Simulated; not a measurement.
The reference is PbF₂ in the fluorite structure (space group Fm-3m, No. 225; a = 5.899 Å).

Perturbation: a hydrostatic pressure of 7.5 GPa.

Levels (PAW): PBEsol (420 eV, no spin-orbit coupling); PBEsol+SOC (420 eV, with spin-orbit coupling).

The geometry is relaxed with PBEsol.

| Item | Value |
|---|---|
| PBEsol band gap | 4.26 eV |
| PBEsol smallest direct gap | 4.43 eV |
| PBEsol pressure | 7.49 GPa |

With PBEsol+SOC at the same geometry, the band gap drops by 0.36 eV to 3.90 eV; the smallest direct gap falls by 0.37 eV to 4.06 eV; the pressure decreases by 0.156 GPa to 7.34 GPa.

Single points use the geometry relaxed with PBEsol. Differences between runs with and without spin-orbit coupling are approximate. Spin-orbit coupling, missing from the scalar runs, can matter with Pb. Load acts through the strain it causes; cell and atoms are relaxed under it. No phonon test of stability was made. Competing high-pressure phases were not computed.
